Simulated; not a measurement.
We consider antifluorite Rb₂S, described by PBE0 (PAW).

Run with plane-wave cutoff 460 eV, 6×6×6 k mesh, Fermi–Dirac smearing 0.01 eV, scalar-relativistic PAW data made under PBE.

Computed at the level's own relaxed cell.

**Question.** What does this level give for the smallest direct gap on the k points sampled, pressure derivative B′ of the bulk modulus, band gap, equilibrium lattice constant a and equilibrium volume per atom?

**Answer.** 
- smallest direct gap on the k points sampled = 3.98 eV
- pressure derivative B′ of the bulk modulus = 4.5
- band gap = 3.61 eV (on the SCF k mesh)
- equilibrium lattice constant a = 7.777 Å
- equilibrium volume per atom = 39.20 Å³/atom

Note: the volume lies 5 % above that of the published cell.

Spin–orbit coupling is not included.

Computed values are for the static lattice.

The program is a quantum-chemistry and plane-wave code.
